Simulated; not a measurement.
O on the 1x1 (100) surface of rock-salt TiN (cut with top plane N + Ti), one in a 1x1 cell, energies for each (9.0 Å²). Energies are against ½ O2(g), without zero-point or thermal terms; each row is named by its start.

Host crystal: rock-salt TiN, a metal or without a clear band gap (PBE).

Calculation: PBE (plane waves to 420 eV, PAW).

Model: 9-atom slab, 6.5 Å thick at the start under the adsorbate (thin: gaps and levels are the slab's own), 10x10x1 mesh, Fermi-Dirac 0.1 eV, dipole correction, 4 atoms held, the rest relaxed; each run with such symmetry as its start has; spin where the adsorbate may keep a moment, no spin-orbit, no U, no dispersion correction.

A negative adsorption energy means that the adsorbate is more stable on the surface than in its reference. Starts that drift may end in the same place. Heights count from the host atoms within 0.3 Å of the top one.

```csv
starting site,E_ads (eV),height (Å),nearest host atom (Å),bonded to,Δ work function (eV),lateral drift (Å),moment (μB)
top N (the adsorbate paired with a surface N atom),0.22,1.30,N 1.42,N + 4 Ti,1.41,0.0,0.0
top Ti,-1.73,1.60,Ti 1.60,Ti,6.56,0.0,0.0
hollow N-N-Ti-Ti (the adsorbate rearranged the host),-1.79,1.13,Ti 1.88,2 Ti,4.21,0.0,–
bridge N-Ti (span 2.1 Å),-1.73,1.59,Ti 1.60,Ti,6.47,0.8,–
```
